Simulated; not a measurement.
Consider Ni in the fcc (Cu type) structure (space group Fm-3m, No. 225; a = 3.5184 Å; ferromagnetic).

(Cell as relaxed with PBE.)

Levels (PAW): PBE (420 eV, no spin-orbit coupling); PBEsol (420 eV, spin-orbit coupling left out).

Each level relaxes its own structure.

```tsv
base	PBE	PBEsol
volume per atom	10.89 Å³	10.38 Å³
lattice parameter a	351.8 pm	346.3 pm
band gap	zero	zero
largest site moment	0.67 μB	0.65 μB
```

Now apply this change: a fraction x = 0.75 of the Ni sites is given to Cu, ordered in a cell of 4 atoms (starting symmetry Pmmm) and fully relaxed.

```tsv
quantity	PBE	PBEsol
mixing energy (to 0.01 eV only: unlike meshes or grids)	+0.01 eV/atom	(withheld)
magnetic state	non-magnetic	(withheld)
volume per atom	11.62 Å³	(withheld)
```

**Question.** What does PBEsol give?

**Answer.** 
- mixing energy (to 0.01 eV only: unlike meshes or grids), PBEsol: +0.01 eV/atom
- magnetic state, PBEsol: non-magnetic
- volume per atom, PBEsol: 11.02 Å³

PBE's volume per atom lies 0.60 Å³ above PBEsol's (5.4 %); the two agree on the mixing energy and magnetic state. Neither level is exact; PBEsol is the comparison here, not a measurement.

The magnetic state is the one reached from the starting moments; the real material's order can differ, and small cells can't hold many antiferromagnetic ones. These are small ordered cells, not random alloys; other orderings at the same x differ. No phonon test of stability was made. Starting moments died away, wholly or in part, for x(Cu) = 0.75, 4 atoms, Pmmm; another magnetic solution may exist. Spin-polarised in the final run: PBE base and PBEsol base; the other runs are not.
